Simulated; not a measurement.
## Worked example: self-consistent single point of Y2O3 (Ia-3, 40 atoms in the cell) in the unnamed code

Method: PBE, PAW files (plane waves; the unnamed code).

The input file:

Unnamed-code input:
```yaml
# Y2O3
crystal:
  lattice:
    - [-5.298655, 5.298655, 5.298655]
    - [5.298655, -5.298655, 5.298655]
    - [5.298655, 5.298655, -5.298655]
  atoms:
    - { symbol: Y, position: [0.500000, 0.500000, 0.500000] }
    - { symbol: Y, position: [0.500000, 0.000000, 0.000000] }
    - { symbol: Y, position: [0.000000, 0.000000, 0.500000] }
    - { symbol: Y, position: [0.000000, 0.500000, 0.000000] }
    - { symbol: Y, position: [0.250000, 0.716500, 0.466500] }
    - { symbol: Y, position: [0.750000, 0.783500, 0.033500] }
    - { symbol: Y, position: [0.466500, 0.250000, 0.716500] }
    - { symbol: Y, position: [0.033500, 0.750000, 0.783500] }
    - { symbol: Y, position: [0.716500, 0.466500, 0.250000] }
    - { symbol: Y, position: [0.783500, 0.033500, 0.750000] }
    - { symbol: Y, position: [0.750000, 0.283500, 0.533500] }
    - { symbol: Y, position: [0.250000, 0.216500, 0.966500] }
    - { symbol: Y, position: [0.533500, 0.750000, 0.283500] }
    - { symbol: Y, position: [0.966500, 0.250000, 0.216500] }
    - { symbol: Y, position: [0.283500, 0.533500, 0.750000] }
    - { symbol: Y, position: [0.216500, 0.966500, 0.250000] }
    - { symbol: O, position: [0.536100, 0.773700, 0.543400] }
    - { symbol: O, position: [0.730300, 0.992700, 0.956600] }
    - { symbol: O, position: [0.769700, 0.726300, 0.262400] }
    - { symbol: O, position: [0.963900, 0.507300, 0.237600] }
    - { symbol: O, position: [0.543400, 0.536100, 0.773700] }
    - { symbol: O, position: [0.956600, 0.730300, 0.992700] }
    - { symbol: O, position: [0.262400, 0.769700, 0.726300] }
    - { symbol: O, position: [0.237600, 0.963900, 0.507300] }
    - { symbol: O, position: [0.773700, 0.543400, 0.536100] }
    - { symbol: O, position: [0.992700, 0.956600, 0.730300] }
    - { symbol: O, position: [0.726300, 0.262400, 0.769700] }
    - { symbol: O, position: [0.507300, 0.237600, 0.963900] }
    - { symbol: O, position: [0.463900, 0.226300, 0.456600] }
    - { symbol: O, position: [0.269700, 0.007300, 0.043400] }
    - { symbol: O, position: [0.230300, 0.273700, 0.737600] }
    - { symbol: O, position: [0.036100, 0.492700, 0.762400] }
    - { symbol: O, position: [0.456600, 0.463900, 0.226300] }
    - { symbol: O, position: [0.043400, 0.269700, 0.007300] }
    - { symbol: O, position: [0.737600, 0.230300, 0.273700] }
    - { symbol: O, position: [0.762400, 0.036100, 0.492700] }
    - { symbol: O, position: [0.226300, 0.456600, 0.463900] }
    - { symbol: O, position: [0.007300, 0.043400, 0.269700] }
    - { symbol: O, position: [0.273700, 0.737600, 0.230300] }
    - { symbol: O, position: [0.492700, 0.762400, 0.036100] }
basis:
  ecutwfc: 420.0 eV
kpoints:
  mp_grid: { grid: [3, 3, 3], shift: [0.5, 0.5, 0.5] }
hamiltonian:
  xc: pbe
  pseudopotentials: { paw: { folder: ./paw }, kind: paw }
scf:
  occupations: { method: methfessel_paxton, width: 0.1 eV }
output:
  forces: true
  eigenvalues: true
  stress: true
```

Output (repeated stretches shortened):

```
WARN dft: RAYON_NUM_THREADS=1 ignored (pool sized by the plan → 1); use --threads N
Pseudopotentials: kind: paw
Pseudopotential: Y, paw, valence charge 11
Pseudopotential: O, paw, valence charge 6
Crystal: 40 atoms, lattice volume = 595.055 Å³
Basis set: ecut = 420 eV, 11537 PW (Γ), exchange–correlation on 128×128×128 points (8 copies of the dense FFT grid, shifted against one another)
Bands: 200, of which v1, the nominal top of the filled ones, is band 160 counted from 1 (159 counted from 0)
Symmetry: 24 space group operations
Space group: Ia-3 (ITA 206), of the structure as read, at distance tolerance 8.4e-5 Å
k-points: 4 of 27
Initial density: superposition of atomic densities (chi_scale 0.1, normalization cell, long waves kept (reshape's long-wave potential 0.00 eV rms))
Initial wavefunctions: pseudopotential atomic-orbital guess
Eigensolver: davidson
Functional: x = pbe(κ = 0.804, μ = 0.2195149727645171), c = pbe(β = 0.06672455060314922)
SCF iter   1: F=—  HF=-75284.537858 eV  |F-HF|=—  |Δ(HF+E_count)|=         —  Δρ=4.63e-2  dr2=1.68e1  ethr=3.10e-3  ⟨swp⟩=5.5  Hψ=2860  notcnv=0
all-band conjugate gradients solve this SCF's bands
preconditioner: auto → Resta (q_TF=auto, 2.460 Å⁻¹)
SCF iter   2: F=—  HF=-75281.993178 eV  |F-HF|=—  |Δ(HF+E_count)|=    2.54e0  S|Δr|=    0.00e0  Δρ=2.72e-2  dr2=5.95e0  ethr=3.10e-3  ⟨swp⟩=4.0  Hψ=1594  notcnv=0  defer=135
SCF iter   3: F=—  HF=-75281.209742 eV  |F-HF|=—  |Δ(HF+E_count)|=   7.83e-1  S|Δr|=    0.00e0  Δρ=6.62e-3  dr2=3.28e-1  ethr=1.86e-3  ⟨swp⟩=3.2  Hψ=1481  notcnv=0  defer=135
SCF iter   4: F=—  HF=-75281.269449 eV  |F-HF|=—  |Δ(HF+E_count)|=   5.97e-2  S|Δr|=    0.00e0  Δρ=5.58e-3  dr2=1.36e-1  ethr=1.03e-4  ⟨swp⟩=2.0  Hψ=1074  notcnv=0  defer=135
SCF iter   5: F=—  HF=-75281.266521 eV  |F-HF|=—  |Δ(HF+E_count)|=   2.93e-3  S|Δr|=    0.00e0  Δρ=8.50e-4  dr2=3.94e-3  ethr=4.26e-5  ⟨swp⟩=2.0  Hψ=953  notcnv=0  defer=135
SCF iter   6: F=—  HF=-75281.274576 eV  |F-HF|=—  |Δ(HF+E_count)|=   8.06e-3  S|Δr|=    0.00e0  Δρ=1.24e-4  dr2=8.66e-5  ethr=1.23e-6  ⟨swp⟩=2.0  Hψ=1253  notcnv=0  defer=135
SCF iter   7: F=—  HF=-75281.275765 eV  |F-HF|=—  |Δ(HF+E_count)|=   1.19e-3  S|Δr|=    0.00e0  Δρ=2.19e-5  dr2=3.68e-6  ethr=2.71e-8  ⟨swp⟩=2.0  Hψ=1345  notcnv=0  defer=135
SCF iter   8: F=—  HF=-75281.275773 eV  |F-HF|=—  |Δ(HF+E_count)|=   8.37e-6  S|Δr|=    0.00e0  Δρ=4.62e-6  dr2=2.39e-7  ethr=1.15e-9  ⟨swp⟩=2.0  Hψ=1220  notcnv=0  defer=135
SCF iter   9: F=-75281.275773 eV  HF=-75281.275773 eV  |F-HF|=1.80e-8  |Δ(HF+E_count)|=   2.80e-7  S|Δr|=    0.00e0  Δρ=1.29e-6  dr2=1.01e-8  ethr=3.13e-11  ⟨swp⟩=13.5  Hψ=3978  notcnv=0
SCF 1 converged in 9 iterations: F = -75281.275773 eV  dr2 = 1.01e-8
SCF converged after 9 iterations
Stability not checked (fill_not_monotonic)
Free energy (F): -75281.275773 eV
Harris-Foulkes:  -75281.275773 eV  (|F-HF|=1.80e-8)
Internal energy: -75281.275773 eV  (E = F + TS)
E sigma→0 (E₀):  -75281.275773 eV
Fermi energy:    10.253602 eV
Step filling:    the computed levels leave a gap of 4.4404 eV = 44.4 smearing widths
--- Per-component energies (eV) ---
  E_band       = -1503.935455
  E_kinetic    = 9162.655276
  E_local      = -17285.637561  (includes V_loc(G=0)·N_el)
  E_nonlocal   = 1661.290095
  E_hartree    = 6069.276151
  E_xc         = -4626.538599
  E_vxc        = -5545.407355  (∫ρ·V_xc dr)
  E_paw        = -48946.528704  (= ΣΔE_a)
  E_vpaw       = -1635.408458  (= ΣTr[D̂ρ^β])
  E_aug_tail   = 0.018852  (compensation charges beyond the density's cutoff)
  E_ewald      = -21315.811283
  E_smearing   = 0.000000  (= −TS)
  E_closure    = -0.000000  (closes the sum)
  Σ components = -75281.275773   (vs F -75281.275773, Δ=0.00e0)
--- Forces (eV/Å), atoms counted from 1 ---
  atom   1  Y      0.00000000    -0.00000000     0.00000000
  atom   2  Y      0.00000000    -0.00000000     0.00000000
  atom   3  Y      0.00000000    -0.00000000     0.00000000
  atom   4  Y      0.00000000    -0.00000000     0.00000000
  atom   5  Y     -0.12258738     0.00000000     0.00000000
  atom   6  Y      0.12258738     0.00000000     0.00000000
   [... 29 lines left out ...]
  atom  36  O     -0.39689925     0.10406902    -0.00672008
  atom  37  O      0.00672008     0.39689925     0.10406902
  atom  38  O     -0.00672008     0.39689925    -0.10406902
  atom  39  O      0.00672008    -0.39689925    -0.10406902
  atom  40  O     -0.00672008    -0.39689925     0.10406902
  max |Σ_I F_I| component: 4.16e-16 eV/Å
--- Stress (GPa, compression-positive) ---
        2.711520      -0.000000       0.000000
       -0.000000       2.711520       0.000000
        0.000000      -0.000000       2.711520
  P = ⅓ Tr σ = 2.7115 GPa (27.115 kbar)
  The stress holds the Pulay correction. Without it, at fixed plane waves, as pw.x and ABINIT print it: P = 2.4422 GPa
--- Band table (eV) ---
  k-point 0: bands = ["-31.5073", "-31.5037", "-31.5037", "-31.5037", "-31.3104", "-31.2994", "-31.2994", "-31.2969", "-31.2803", "-31.2803", "-31.2714", "-31.2714", "-31.2628", "-31.2581", "-31.2581", "-31.2534", "-12.4509", "-12.4509", "-12.3995", [...]
  k-point 1: bands = ["-31.5096", "-31.5033", "-31.5033", "-31.5023", "-31.3149", "-31.2972", "-31.2932", "-31.2910", "-31.2851", "-31.2808", "-31.2747", "-31.2722", "-31.2673", "-31.2583", "-31.2559", "-31.2511", "-12.5101", "-12.4972", "-12.4806", [...]
  k-point 2: bands = ["-31.5059", "-31.5059", "-31.5041", "-31.5021", "-31.3066", "-31.3063", "-31.2985", "-31.2916", "-31.2857", "-31.2847", "-31.2683", "-31.2669", "-31.2642", "-31.2595", "-31.2550", "-31.2545", "-12.4600", "-12.4124", "-12.3922", [...]
  k-point 3: bands = ["-31.5054", "-31.5054", "-31.5054", "-31.5015", "-31.3032", "-31.3032", "-31.3032", "-31.2904", "-31.2904", "-31.2904", "-31.2646", "-31.2646", "-31.2646", "-31.2558", "-31.2558", "-31.2558", "-12.4726", "-12.4726", "-12.4726", [...]
```

The run converged in 9 iterations.

The starting cell was generated: these elements placed on a structure prototype, without a prior relaxation; it need not be a known phase or ordering of this composition. Its lattice was rescaled by a random factor within 2.5 % of one. The unnamed code's pressure includes its estimate of the finite-basis (Pulay) stress. Another mesh or the band path of this cell gives a smaller gap, so this value is not converged in the mesh.

Cost on one core of a shared machine: roughly 40 s.
